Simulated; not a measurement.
## Worked sum: energy of one form of GaAs over another

This concerns the energy of one form of GaAs over another. The value is E(A) − E(B), in meV per atom.

A: GaAs (rock salt, Fm-3m), 2 atoms in the cell; this is a structure built by hand that this text hasn't matched to a measured one.
```
GaAs
1.0
    0.00000     2.69670     2.69670
    2.69670     0.00000     2.69670
    2.69670     2.69670     0.00000
Ga As
1 1
Cartesian
  0.00000   0.00000   0.00000
  2.69670   2.69670   2.69670
```

B: GaAs (zinc blende, F-43m), 2 atoms in the cell. Conventional cell: a = b = c = 5.746 Å, α = β = γ = 90.00°.

Setting: static, neutral cells (PAW) whose structures rest at the PBE level. The program runs with its PAW set soft_1. Other levels take these structures. The lattices are those relaxed with PBE, so at other levels the solids can be strained, which adds to the spread. A D4 dispersion term was computed beside r2SCAN and is taken off here; RPBE was run without one. Space groups of crystals are read within 0.01 Å. No phonons were computed, so the higher form may be unstable once its symmetry is let go.

Total energies of the cells in eV, at zero smearing width. They compare only within one column; the weights balance every element.

| cell | atoms | weight | r2SCAN | RPBE |
|---|---|---|---|---|
| A: GaAs (rock salt) | 2 | +1 | -8654.91809 | -8650.61505 |
| B: GaAs (zinc blende) | 2 | −1 | -8655.75525 | -8651.33142 |

r2SCAN: (-8654.91809) − (-8655.75525) = 0.837 eV; dividing by 2 atoms gives 419 meV/atom.

RPBE: (-8650.61505) − (-8651.33142) = 0.716 eV; dividing by 2 atoms gives 358 meV/atom.

What follows from the r2SCAN value: Against the thermal energy at 300 K, k_BT = 25.9 meV, the difference of 418.6 meV per atom is 16 k_BT. To turn the order at 1000 K, where k_BT = 86.2 meV, the higher one would need 4.9 k_B per atom more entropy.
